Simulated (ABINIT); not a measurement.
# Worked example: self-consistent single point of K3Si (Fm-3m, 4 atoms in the cell) in ABINIT

Level of theory: PBEsol, PAW (JTH v2.0 PBE PAW, files made for PBE) (plane waves; ABINIT).

This input was run:

```
# K3Si, JTH v2.0 PBE PAW
pp_dirpath "./"
pseudos "K.GGA_PBE-JTH.xml, Si.GGA_PBE-JTH.xml"
acell 6.0411597140 6.0411597140 6.0411597140 Angstrom
rprim
         0.0000000000    0.7071067812    0.7071067812
         0.7071067812   -0.0000000000    0.7071067812
         0.7071067812    0.7071067812   -0.0000000000
natom 4
ntypat 2
znucl 19 14
typat 1 1 1 2
xcart
         2.1358725000    2.1358725000    2.1358725000
         6.4076175000    6.4076175000    6.4076175000
         4.2717450000    4.2717450000    4.2717450000
         0.0000000000    0.0000000000    0.0000000000
      Angstrom
ecut 21
pawecutdg 42
pawxcdev 0
ixc -116133
occopt 3
tsmear 0.00499791
nband 22
kptopt 1
ngkpt 6 6 6
nshiftk 1
shiftk 0 0 0
nstep 80
tolvrs 1.0e-10
prtwf 0
prtden 0
prtvol 1
enunit 1
```

Output, abridged:

```
 Symmetries : space group Fm -3 m (#225); Bravais cF (face-center cubic)

 -outvars: echo values of preprocessed input variables --------
            acell      1.1416137384E+01  1.1416137384E+01  1.1416137384E+01 Bohr
             ecut      2.10000000E+01 Hartree
           enunit           1
              ixc     -116133
         kptrlatt        6    0    0      0    6    0      0    0    6
          kptrlen      6.84968243E+01
            natom           4
            nband          22
            ngfft          48      48      48
          ngfftdg          72      72      72
             nkpt          16
            nstep          80
             nsym          48
           ntypat           2
           occopt           3
        pawecutdg      4.20000000E+01 Hartree
         pawxcdev           0
            rprim      0.0000000000E+00  7.0710678120E-01  7.0710678120E-01
                       7.0710678120E-01 -0.0000000000E+00  7.0710678120E-01
                       7.0710678120E-01  7.0710678120E-01 -0.0000000000E+00
          spgroup         225
           tolvrs      1.00000000E-10
           tsmear      4.99791000E-03 Hartree
            typat      1  1  1  2
           useylm           1
             xred      2.5000000000E-01  2.5000000000E-01  2.5000000000E-01
                       7.5000000000E-01  7.5000000000E-01  7.5000000000E-01
                       5.0000000000E-01  5.0000000000E-01  5.0000000000E-01
                       0.0000000000E+00  0.0000000000E+00  0.0000000000E+00
            znucl       19.00000   14.00000

== DATASET  1 ==================================================================

 Real(R)+Recip(G) space primitive vectors, cartesian coordinates (Bohr,Bohr^-1):
 R(1)=  0.0000000  8.0724282  8.0724282  G(1)= -0.0619392  0.0619392  0.0619392
 R(2)=  8.0724282  0.0000000  8.0724282  G(2)=  0.0619392 -0.0619392  0.0619392
 R(3)=  8.0724282  8.0724282  0.0000000  G(3)=  0.0619392  0.0619392 -0.0619392
 Unit cell volume ucvol=  1.0520650E+03 bohr^3
 Angles (23,13,12)=  6.00000000E+01  6.00000000E+01  6.00000000E+01 degrees

 Coarse grid specifications (used for wave-functions):

 getcut: wavevector=  0.0000  0.0000  0.0000  ngfft=  48  48  48
         ecut(hartree)=     21.000   => boxcut(ratio)=   2.03820

 Fine grid specifications (used for densities):

 getcut: wavevector=  0.0000  0.0000  0.0000  ngfft=  72  72  72
         ecut(hartree)=     42.000   => boxcut(ratio)=   2.16184

   1.33583023E+03                                ecore*ucvol(ha*bohr**3)

_setup2: Arith. and geom. avg. npw (full set) are    4834.755    4834.745

--- !BeginCycle
solver: {iscf: 17, nstep: 80, nline: 4, wfoptalg: 10, }
tolerances: {tolvrs: 1.00E-10, }
...

     iter   Etot(hartree)      deltaE(h)  residm     nres2
 ETOT  1  -89.050274200142    -8.905E+01 1.200E-01 2.331E+01
 ETOT  2  -89.362965478004    -3.127E-01 1.153E-02 1.263E+01
 ETOT  3  -89.352893011399     1.007E-02 4.174E-03 3.340E+00
 ETOT  4  -89.349958340345     2.935E-03 1.419E-03 6.306E-01
 ETOT  5  -89.349288623624     6.697E-04 4.225E-04 3.171E-02
 ETOT  6  -89.349283420263     5.203E-06 2.851E-04 1.441E-02
   [... 12 lines left out ...]
 ETOT 19  -89.349305521762    -2.998E-10 1.509E-05 3.350E-09
 ETOT 20  -89.349305521895    -1.334E-10 1.194E-05 1.211E-10
 ETOT 21  -89.349305521952    -5.681E-11 1.329E-05 1.759E-10
 ETOT 22  -89.349305521975    -2.268E-11 1.022E-05 4.170E-10
 ETOT 23  -89.349305521986    -1.076E-11 1.134E-05 1.955E-12

 At SCF step   23       nres2   =  1.95E-12 < tolvrs=  1.00E-10 =>converged.

 Cartesian components of stress tensor (hartree/bohr^3)
  sigma(1 1)=  2.21377874E-05  sigma(3 2)=  0.00000000E+00
  sigma(2 2)=  2.21377874E-05  sigma(3 1)=  0.00000000E+00
  sigma(3 3)=  2.21377874E-05  sigma(2 1)=  0.00000000E+00

 ----iterations are completed or convergence reached----

 reduced coordinates (array xred) for    4 atoms
       0.250000000000      0.250000000000      0.250000000000
       0.750000000000      0.750000000000      0.750000000000
       0.500000000000      0.500000000000      0.500000000000
       0.000000000000      0.000000000000      0.000000000000
 cartesian forces (eV/Angstrom) at end:
    1      0.00000000000000     0.00000000000000    -0.00000000000000
    2     -0.00000000000000    -0.00000000000000     0.00000000000000
    3     -0.00000000000000     0.00000000000000    -0.00000000000000
    4     -0.00000000000000     0.00000000000000    -0.00000000000000
 frms,max,avg= 1.8274099E-29 3.9782136E-29   0.000E+00  0.000E+00  0.000E+00 e/A
 length scales= 11.416137384482 11.416137384482 11.416137384482 bohr
              =  6.041159714000  6.041159714000  6.041159714000 angstroms
 Fermi (or HOMO) energy (eV) =   2.56863   Average Vxc (eV)=  -7.44072
 Eigenvalues (   eV  ) for nkpt=  16  k points:
 kpt#   1, nband= 22, wtk=  0.00463, kpt=  0.0000  0.0000  0.0000 (reduced coord)
 -29.22476  -28.36618  -28.35269  -12.79927  -12.79927  -12.79927  -11.98133  -11.98133
 -11.98133  -11.88618  -11.88618  -11.88618   -3.50399    2.59427    2.59427    2.59427
   2.81736    4.94996    4.94996    5.69701    5.69701    5.69701
 prteigrs : prtvol=0 or 1, do not print more k-points.

--- !EnergyTerms
comment             : Components of total free energy in Hartree
kinetic             :  2.63748824460978E+01
hartree             :  2.42663305621562E+01
xc                  : -1.40999253798750E+01
Ewald energy        : -5.62960354141890E+01
psp_core            :  1.26972217700000E+00
local_psp           : -8.47591356694112E+01
spherical_terms     :  1.39046444922970E+01
internal            : -8.93395167859242E+01
'-kT*entropy'       : -9.78781310086577E-03
total_energy        : -8.93493045990251E+01
total_energy_eV     : -2.43131822506813E+03
...

-Cartesian components of stress tensor (GPa)         [Pressure= -6.5132E-01 GPa]
- sigma(1 1)=  6.51316083E-01  sigma(3 2)=  0.00000000E+00
- sigma(2 2)=  6.51316083E-01  sigma(3 1)=  0.00000000E+00
- sigma(3 3)=  6.51316083E-01  sigma(2 1)=  0.00000000E+00

 Calculation completed.
```

The run converged in 23 iterations. It was not spin-polarized, although the cell holds an odd number of valence electrons (31) and the large entropy term points to many partly filled states at the Fermi level. A magnetic state was not tried and may lie lower.

The starting cell comes from a database of computed structures (which also holds hypothetical and non-ambient phases and stackings), without a prior relaxation at this level. The potentials were made for another functional than the one used.

Cost on one core of a shared machine: roughly 2 min.
